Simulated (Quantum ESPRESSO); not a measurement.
# How far to go with the SCF threshold: ZrB2 (P6mm, 3 atoms in the cell)

```
CELL_PARAMETERS angstrom
      1.59292    -2.75903     0.00000
      1.59292     2.75903     0.00000
      0.00000     0.00000     3.54765
ATOMIC_POSITIONS crystal
  Zr 0.00000 0.00000 0.01409
  B  0.33333 0.66667 0.50000
  B  0.66667 0.33333 0.50000
```

Computed with PBE, SSSP 1.1.2 precision (PBE) pseudopotentials (plane waves; Quantum ESPRESSO).

Base settings: ecutwfc = 50 Ry; ecutrho = 400 Ry; occupations = smearing; smearing = fd; degauss = 0.0073499 Ry; potentials = {Zr: Zr_pbe_v1.uspp.F.UPF, B: B_pbe_v1.01.uspp.F.UPF}; K_POINTS = automatic 7 7 6 0 0 0; conv_thr = 1e-10 Ry; mixing_beta = 0.4.

The mesh stays at the base's, so the ladder's end is converged at best in this setting alone.

Only quantities that move along the ladder and can be compared are tabulated.

The count of work is k-points × plane waves × bands × iterations; it is no time. 

The starting cell has typed, rounded lattice constants, without a prior relaxation at this level. Its lattice was rescaled by up to half a per cent. One atom was moved a little off its site on purpose.

```tsv
conv_thr	free energy less the last step's (meV/atom)	largest difference of a force vector from the last step's (eV/Å)	count of work / last
0.0073 Ry	10.46	0.034	0.13
0.00073 Ry	0.78	0.019	0.27
7.3e-05 Ry	0.14	0.004	0.33
7.3e-06 Ry	0.01	0.001	0.40
7.3e-07 Ry	0.00	0.000	0.53
7.3e-08 Ry	0.00	0.000	0.53
7.3e-09 Ry	0.00	0.000	0.53
1e-10 Ry	0.00	0.000	0.73
7.3e-12 Ry	0.00	0.000	0.73
7.3e-14 Ry	0.00	0.000	1.0
```

Coarsest conv_thr that holds the free energy within 0.5 meV/atom of the last step, with all finer ones: 7.3e-05 Ry, at 0.33 of the last step's count of work; the step before is off by 0.78 meV/atom.

Coarsest conv_thr that holds the forces within 0.01 eV/Å of the last step, with all finer ones: 7.3e-05 Ry, at 0.33 of the last step's count of work; the step before is off by 0.019 eV/Å.
